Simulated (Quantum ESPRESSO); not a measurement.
Worked example: self-consistent single point of Cl (Cmce, 4 atoms in the cell) in Quantum ESPRESSO

Level of theory: PBE, PseudoDojo standard norm-conserving (PBE) pseudopotentials (plane waves; Quantum ESPRESSO 7.5).

This input was run:

```fortran
&control
  calculation = 'scf',
  prefix = 'Cl',
  outdir = './tmp/',
  pseudo_dir = './',
  tprnfor = .true.,
  tstress = .true.,
/
&system
  ibrav = 0,
  nat = 4,
  ntyp = 1,
  ecutwfc = 60,
  occupations = 'smearing',
  smearing = 'gauss',
  degauss = 0.0036749,
/
&electrons
  conv_thr = 1.0d-9,
  mixing_beta = 0.3,
/
ATOMIC_SPECIES
Cl    35.4500  Cl.upf
ATOMIC_POSITIONS crystal
Cl    0.8770000000    0.8770000000    0.8970000000
Cl    0.6230000000    0.6230000000    0.3970000000
Cl    0.3770000000    0.3770000000    0.6030000000
Cl    0.1230000000    0.1230000000    0.1030000000
K_POINTS automatic
5 5 2  0 0 0
CELL_PARAMETERS angstrom
   2.2485120000    -3.1318560000     0.0000000000
   2.2485120000     3.1318560000     0.0000000000
   0.0000000000     0.0000000000     8.2913880000
```

Output (repeated stretches shortened):

```
     Message from routine setup:
     using ibrav=0 with symmetry is DISCOURAGED, use correct ibrav instead
     G-vector sticks info
     --------------------
     sticks:   dense  smooth     PW     G-vecs:    dense   smooth      PW
     Sum         949     949    281                49409    49409    7813

     bravais-lattice index     =            0
     lattice parameter (alat)  =       7.2857  a.u.
     unit-cell volume          =     788.0447 (a.u.)^3
     number of atoms/cell      =            4
     number of atomic types    =            1
     number of electrons       =        28.00
     number of Kohn-Sham states=           18
     kinetic-energy cutoff     =      60.0000  Ry
     charge density cutoff     =     240.0000  Ry
     scf convergence threshold =      1.0E-09
     mixing beta               =       0.3000
     number of iterations used =            8  plain     mixing
     Exchange-correlation= PBE
                           (   1   4   3   4   0   0   0)

     crystal axes: (cart. coord. in units of alat)
               a(1) = (   0.583207  -0.812324   0.000000 )
               a(2) = (   0.583207   0.812324   0.000000 )
               a(3) = (   0.000000   0.000000   2.150575 )

     reciprocal axes: (cart. coord. in units 2 pi/alat)
               b(1) = (  0.857329 -0.615518  0.000000 )
               b(2) = (  0.857329  0.615518 -0.000000 )
               b(3) = ( -0.000000  0.000000  0.464992 )

     ./Cl.upf
     Pseudo is Norm-conserving + core correction, Zval =  7.0
     Using radial grid of 1028 points,  6 beta functions with:

     atomic species   valence    mass     pseudopotential
     Cl                7.00    35.45000     Cl( 1.00)

      8 Sym. Ops., with inversion, found ( 4 have fractional translation)

   Cartesian axes

     site n.     atom                  positions (alat units)
         1        Cl     tau(   1) = (   1.0229447   0.0000000   1.9290658  )
         2        Cl     tau(   2) = (   0.7266757   0.0000000   0.8537783  )
         3        Cl     tau(   3) = (   0.4397379   0.0000000   1.2967967  )
         4        Cl     tau(   4) = (   0.1434689   0.0000000   0.2215092  )

     number of k points=    18  Gaussian smearing, width (Ry)=  0.0037
                       cart. coord. in units 2pi/alat
        k(    1) = (   0.0000000   0.0000000   0.0000000), wk =   0.0400000
        k(    2) = (   0.0000000   0.0000000  -0.2324960), wk =   0.0400000
        k(    3) = (   0.1714658   0.1231036   0.0000000), wk =   0.1600000
   [... 15 lines left out ...]

     Dense  grid:    49409 G-vectors     FFT dimensions: (  36,  36,  80)

     Initial potential from superposition of free atoms

     starting charge      28.0000, renormalised to      28.0000

     Self-consistent Calculation

     iteration #  1     ecut=    60.00 Ry     beta= 0.30
     Davidson diagonalization with overlap
     ethr =  1.00E-02,  avg # of iterations =  6.7

     Threshold (ethr) on eigenvalues was too large:
     Diagonalizing with lowered threshold

     Davidson diagonalization with overlap
     ethr =  4.19E-04,  avg # of iterations =  2.3

     total energy              =    -131.19094856 Ry
     estimated scf accuracy    <       0.10978044 Ry

     iteration #  2     ecut=    60.00 Ry     beta= 0.30
     Davidson diagonalization with overlap
     ethr =  3.92E-04,  avg # of iterations =  1.0

     total energy              =    -131.17585131 Ry
     estimated scf accuracy    <       0.04301834 Ry

     iteration #  3     ecut=    60.00 Ry     beta= 0.30
     Davidson diagonalization with overlap
     ethr =  1.54E-04,  avg # of iterations =  2.0

     total energy              =    -131.17996082 Ry
     estimated scf accuracy    <       0.00080920 Ry

   [... 6 blocks of this kind left out ...]

     iteration # 10     ecut=    60.00 Ry     beta= 0.30
     Davidson diagonalization with overlap
     ethr =  1.54E-10,  avg # of iterations =  2.0

     total energy              =    -131.18034840 Ry
     estimated scf accuracy    <       0.00000001 Ry

     iteration # 11     ecut=    60.00 Ry     beta= 0.30
     Davidson diagonalization with overlap
     ethr =  4.47E-11,  avg # of iterations =  2.0

     End of self-consistent calculation

          k = 0.0000 0.0000 0.0000 (  6179 PWs)   bands (ev):

   -16.0984 -15.8855 -12.2983 -11.7335  -4.9167  -4.0393  -2.1137  -2.0806
    -1.7040  -1.6874  -0.3123   0.0683   0.2618   0.3528   2.6843   3.3298
     7.2969   7.7749

          k = 0.0000 0.0000-0.2325 (  6178 PWs)   bands (ev):

   -15.9973 -15.9973 -12.0181 -12.0181  -4.5186  -4.5186  -1.9791  -1.9791
    -1.6958  -1.6958  -0.2158  -0.2158   0.3071   0.3071   2.9377   2.9377
     7.7988   7.7988

   [... 16 blocks of this kind left out ...]

     the Fermi energy is     1.8048 ev

!    total energy              =    -131.18034840 Ry
     estimated scf accuracy    <          7.2E-10 Ry
     smearing contrib. (-TS)   =      -0.00000000 Ry
     internal energy E=F+TS    =    -131.18034840 Ry

     The total energy is F=E-TS. E is the sum of the following terms:
     one-electron contribution =     -30.04215114 Ry
     hartree contribution      =      25.08893273 Ry
     xc contribution           =     -35.55320166 Ry
     ewald contribution        =     -90.67392833 Ry

     convergence has been achieved in  11 iterations

     Forces acting on atoms (cartesian axes, Ry/au):

     atom    1 type  1   force =     0.00741677    0.00000000    0.00750602
     atom    2 type  1   force =    -0.00741677    0.00000000    0.00750602
     atom    3 type  1   force =     0.00741677    0.00000000   -0.00750602
     atom    4 type  1   force =    -0.00741677    0.00000000   -0.00750602

     Total force =     0.021104     Total SCF correction =     0.000069

          total   stress  (Ry/bohr**3)                   (kbar)     P=       -0.03
  -0.00001295   0.00000000   0.00000000           -1.90        0.00        0.00
   0.00000000   0.00008363   0.00000000            0.00       12.30        0.00
   0.00000000   0.00000000  -0.00007139            0.00        0.00      -10.50

   JOB DONE.
```

The run converged in 11 iterations.

The starting cell has typed, rounded lattice constants, without a prior relaxation at this level. Its lattice was rescaled by a random factor within 2.5 % of one.

Cost on one core of a shared machine: roughly 40 s.
